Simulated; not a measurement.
The parent structure is HgSe in the zinc blende structure (space group F-43m, No. 216; a = 6.260 Å). Axes: x, y, z lie along the cube axes.

(Cell as relaxed with PBE.)

Levels (PAW): PBE (420 eV, spin-orbit coupling left out); r2SCAN (500 eV, no spin-orbit coupling).

Each level relaxes its own structure.

```
base                      PBE    r2SCAN
-------------------  --------  --------
volume per atom      30.66 Å³  29.55 Å³
lattice parameter a   6.260 Å   6.183 Å
band gap                 zero      zero
```

One thing is altered: strain tensor (xx, yy, zz, yz, xz, xy) = (+0.08, −2.43, −1.90, −0.57, −0.60, −0.15) %, atoms relaxed at fixed cell.

```csv
quantity,PBE,r2SCAN
shortest interatomic distance,2.672 Å,2.638 Å
"pressure (mean of the normal stresses, compression positive)",2.0 GPa,2.4 GPa
"valley order (the lowest conduction-band minima on the path, energy above the VBM, named in the base's zone)",Γ 0.02 eV; L along [111] 0.99 eV; L along [1-11] 1.09 eV; L along [1-1-1] 1.10 eV,Γ 0.02 eV; L along [111] 1.27 eV; L along [1-11] 1.40 eV; L along [1-1-1] 1.41 eV
```

PBE's shortest interatomic distance lies 0.034 Å above r2SCAN's (1.3 %); PBE's pressure lies 0.35 GPa below r2SCAN's; both order the valleys alike. Neither level is exact; r2SCAN is the comparison here, not a measurement.

Spin-orbit coupling, missing from the scalar runs, can matter with Hg. No phonon test of stability was made. The final runs are not spin-polarised. Gaps under 0.05 eV, about the width of the smearing, are given as zero. HgSe is a zero-gap semimetal with inverted bands in experiment too: its band edges meet at Γ by symmetry, and the small Γ energy under strain is a splitting of these touching levels.
